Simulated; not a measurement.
A structure of (In,Ga)2O3 alloy cell GaIn3O6 (bixbyite start) off equilibrium:

```
CELL_PARAMETERS angstrom
     -5.03231     5.03759     5.03972
      5.03309    -5.03315     5.03606
      5.04098     5.04182    -5.03528
ATOMIC_POSITIONS crystal
  In 0.49596 0.99730 0.99578
  Ga 0.50674 0.50419 0.50565
  In 0.99949 0.50291 0.99809
  In 0.00063 0.99572 0.50215
  Ga 0.71962 0.46890 0.25959
  In 0.75462 0.29131 0.53667
  In 0.25653 0.22139 0.97361
  In 0.52864 0.73373 0.27501
  In 0.96800 0.25578 0.22567
  In 0.78284 0.02448 0.74743
  In 0.74644 0.77376 0.02448
  In 0.47068 0.26554 0.72379
  In 0.24780 0.71447 0.47033
  Ga 0.03154 0.74470 0.77480
  Ga 0.27594 0.53088 0.74438
  In 0.22169 0.97401 0.25052
  O  0.52455 0.25958 0.98204
  O  0.46455 0.24782 0.45534
  O  0.26563 0.99648 0.03272
  O  0.04762 0.50045 0.76251
  O  0.22808 0.28909 0.73940
  O  0.46836 0.45594 0.25072
  O  0.72867 0.23797 0.27134
  O  0.99835 0.94811 0.73159
  O  0.76824 0.70833 0.25894
  O  0.53843 0.54320 0.75403
  O  0.72639 0.99350 0.95877
  O  0.95362 0.51110 0.23958
  O  0.53535 0.75389 0.54384
  O  0.24758 0.76464 0.72543
  O  0.95424 0.72643 0.96767
  O  0.24658 0.97361 0.51674
  O  0.78376 0.55985 0.54185
  O  0.47293 0.73786 0.01355
  O  0.04696 0.27557 0.01303
  O  0.75817 0.02831 0.48403
  O  0.23244 0.45455 0.47920
  O  0.27289 0.73798 0.23157
  O  0.00229 0.03596 0.26908
  O  0.72715 0.26070 0.76908
```

Calculation: PBE (plane waves to 420 eV, PAW). No spin–orbit coupling. Its k-point mesh 3×3×3, Fermi–Dirac width 0.01 eV.

What forces act on the atoms (eV/Å, in the order given), and what is the pressure?


```
atom      Fx      Fy      Fz
----  ------  ------  ------
In1    0.005  -0.027  -0.078
Ga2    0.002   0.002   0.002
In3   -0.028   0.030   0.013
In4   -0.065  -0.015   0.026
Ga5   -0.061   0.014  -0.013
In6    0.008  -0.093  -0.025
In7   -0.043   0.005  -0.051
In8    0.106   0.050  -0.007
In9   -0.104  -0.107  -0.071
In10   0.061   0.015   0.044
In11   0.103  -0.067   0.034
In12  -0.089  -0.079   0.045
In13  -0.068   0.036  -0.001
Ga14   0.080   0.043   0.036
Ga15   0.071  -0.013   0.021
In16  -0.054  -0.048  -0.036
O17   -0.043  -0.154   0.028
O18   -0.031   0.086   0.008
O19    0.067   0.051  -0.037
O20   -0.027  -0.018   0.033
O21    0.003   0.089   0.012
O22   -0.006  -0.065  -0.010
O23    0.026   0.090  -0.042
O24    0.018   0.020   0.045
O25   -0.020  -0.082  -0.055
O26   -0.008   0.118  -0.030
O27   -0.007  -0.048   0.030
O28   -0.010   0.017  -0.046
O29    0.047  -0.008   0.047
O30   -0.033   0.060   0.081
O31    0.083   0.111  -0.081
O32   -0.028  -0.018  -0.013
O33    0.014   0.029   0.000
O34    0.021   0.102  -0.002
O35   -0.052   0.045   0.041
O36    0.018   0.026   0.021
O37    0.014  -0.117   0.013
O38   -0.049   0.048  -0.042
O39    0.010  -0.041  -0.001
O40    0.067  -0.087   0.061
```

Pressure: -0.30 GPa.
